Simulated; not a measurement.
## Response to strain in Nb

Start from Nb in the bcc (W type) structure (space group Im-3m, No. 229; a = 3.304 Å; relaxed with 0.1 eV smearing). Axes: x, y, z lie along the cube axes.

Strains are applied to the cell and any free atomic positions relax; under biaxial strain the out-of-plane vector relaxes too.

Computed with r2SCAN (PAW, no spin-orbit coupling).

Candidates:
(a) biaxial strain −3.00 %, plane normal [001], relaxed out of plane
(b) biaxial strain −1.50 %, plane normal [001], relaxed out of plane
(c) biaxial strain −2.50 %, plane normal [001], relaxed out of plane
(d) biaxial strain −0.50 %, plane normal [001], relaxed out of plane
(e) biaxial strain −2.00 %, plane normal [001], relaxed out of plane

Question: Order them by out-of-plane strain, highest first.

Answer: (a) biaxial strain −3.00 %, plane normal [001], relaxed out of plane (+3.28 %), (c) biaxial strain −2.50 %, plane normal [001], relaxed out of plane (+2.72 %), (e) biaxial strain −2.00 %, plane normal [001], relaxed out of plane (+2.17 %), (b) biaxial strain −1.50 %, plane normal [001], relaxed out of plane (+1.62 %), (d) biaxial strain −0.50 %, plane normal [001], relaxed out of plane (+0.54 %)

Whether these cells are dynamically stable was not tested. The final runs are not spin-polarised.
